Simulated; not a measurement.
Consider BP in the zinc blende structure (space group F-43m, No. 216).

```
CELL_PARAMETERS angstrom
      0.00000     2.26828     2.26828
      2.26828     0.00000     2.26828
      2.26828     2.26828     0.00000
ATOMIC_POSITIONS crystal
  P  0.75000 0.75000 0.75000
  B  0.00000 0.00000 0.00000
```

The values are results of plane-wave PAW DFT at the r2SCAN level (unnamed code 500 eV), no SOC, not measurements.

Base values:

- Gap between the host's bands: 1.41 eV

Modification: 0.0350 holes added to each cell, a density of 1.5×10^21 cm⁻³, with a uniform compensating background at fixed cell and a 300 K Fermi–Dirac width.

Problem. How does this affect the gap between the host's bands and Fermi level from band edge?

Solution. The gap between the host's bands grows by 0.02 eV (1.41 eV → 1.43 eV); the Fermi level relative to the doped band's edge (positive inside the band; to 0.05 eV) amounts to +0.40 eV.

Charged cell with a jellium background: band edges are those of the host's band count, energies are not comparable with the neutral cell, and many-body gap narrowing is missing. No symmetry-breaking start was tried, so stability is untested.
